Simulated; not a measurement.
## Co on a Ta site (middle of the slab) in a 3x3 cell of the 1x1 (110) surface of bcc Ta

All values below come from PBE (plane waves to 420 eV, PAW).

Model: 36-atom slab, 6.8 Å thick at the start (thin: gaps and levels are the slab's own), 4x4x1 mesh, Fermi-Dirac 0.1 eV, dipole correction, 9 atoms held, the rest relaxed; held to the start's symmetry, so lower structures may exist; spin-polarised, no spin-orbit, no U.

```
Quantity                                                                              Result
----------------------------------------------------------------------------------  --------
formation energy against hcp Co, ferromagnetic, bcc Ta                               0.30 eV
work function of the top face                                                        4.76 eV
change of the work function                                                         0.004 eV
change of the step from the bottom to the top vacuum level, against the clean slab  0.021 eV
energy released by relaxation                                                        0.13 eV
magnetic moment of the cell                                                          0.30 μB
largest move of a host atom                                                           0.09 Å
```
